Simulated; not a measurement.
Seebeck coefficient (μV/K, mean over directions) of p-type 2H-SiC (wurtzite, P6_3mc) against carrier density, r2SCAN with spin-orbit coupling, rigid bands. Computed gap 2.65 eV; densities at which minority carriers matter at this gap, or further valleys turn the trend, are left out. Conductivity mass 1.23 mₑ (harmonic mean over directions), N_v = 6.1e19 cm⁻³ at 300 K.

```csv
hole density,300 K,500 K,800 K
1e16 cm⁻³,980,1049,1115
1e17 cm⁻³,781,851,916
1e18 cm⁻³,583,652,718
3e18 cm⁻³,[?],558,[?]
1e19 cm⁻³,385,454,520
3e19 cm⁻³,293,361,426
1e20 cm⁻³,[?],261,324
3e20 cm⁻³,120,177,234
1e21 cm⁻³,66,102,146
```

Some entries are withheld; supply them.


- 3e18 cm⁻³, 300 K: 489
- 3e18 cm⁻³, 800 K: 623
- 1e20 cm⁻³, 300 K: 195

Rigid bands with a gap fixed in temperature, one relaxation time for all states, no polarons or phonon drag, and whether or not such doping can be reached.
